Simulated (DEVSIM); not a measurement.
Structure: Ru/ZrO2/SiO2/p-Si capacitor, at 300 K.

| layer (left to right) | material | thickness (nm) | Na (cm⁻³) |
|---|---|---|---|
| 1 | ZrO2 | 4.20 | - |
| 2 | SiO2 | 1.00 | - |
| 3 | Si | 490 | 7e16 |

Metal gate on the left, work function 4.7 eV. Fixed charge at the semiconductor interface 2.4e11 cm⁻² (in units of +e); no interface traps.

The device is made up for the run: typed textbook-type constants, with dimensions and the other settings drawn at random. Values at 300 K.

| parameter | ZrO2 | SiO2 | Si |
|---|---|---|---|
| gap (eV) | 5.7 | 9 | 1.124 |
| affinity (eV) | 2.6 | 0.9 | 4.05 |
| permittivity | 25 | 3.9 | 11.7 |
| Nc (cm⁻³) | - | - | 2.86e19 |
| Nv (cm⁻³) | - | - | 3.1e19 |

DEVSIM, 1D Poisson equation in equilibrium, Boltzmann statistics, complete ionisation; no quantum confinement or tunnelling. Metal contacts follow the ideal Schottky-Mott rule: no Fermi-level pinning, no interface dipoles.

Task: Tabulate band edges, carrier densities and field at 0.3 V on the gate.

Result: Energies count from the Fermi level of the right contact; mesh points crowd at the junctions.

```tsv
x (μm)	Ec (eV)	Ev (eV)	n (cm⁻³)	p (cm⁻³)	field (V/cm)
0.000	1.800	-3.900	< 1e2	< 1e2	34000
0.0008701	1.803	-3.897	< 1e2	< 1e2	34000
0.002020	1.807	-3.893	< 1e2	< 1e2	34000
0.003161	1.811	-3.889	< 1e2	< 1e2	34000
0.004278	3.516	-5.484	< 1e2	< 1e2	220000
0.004734	3.526	-5.474	< 1e2	< 1e2	220000
0.005281	0.387	-0.737	9.1e12	1.3e7	110000
0.006933	0.405	-0.719	4.5e12	2.6e7	110000
0.009537	0.432	-0.692	1.6e12	7.5e7	100000
0.01448	0.483	-0.641	2.2e11	5.3e8	100000
0.02387	0.572	-0.552	7.1e9	1.6e10	89000
0.05013	0.769	-0.355	3400000	3.4e13	61000
0.09155	0.931	-0.193	6600	1.8e16	19000
0.1702	0.966	-0.158	1700	6.9e16	180
0.3429	0.966	-0.158	1700	7.0e16	≈ 0
0.4155	0.966	-0.158	1700	7.0e16	≈ 0
0.4538	0.966	-0.158	1700	7.0e16	≈ 0
0.4739	0.966	-0.158	1700	7.0e16	≈ 0
0.4867	0.966	-0.158	1700	7.0e16	≈ 0
0.4913	0.966	-0.158	1700	7.0e16	≈ 0
0.4937	0.966	-0.158	1700	7.0e16	≈ 0
0.4952	0.966	-0.158	1700	7.0e16	≈ 0
```
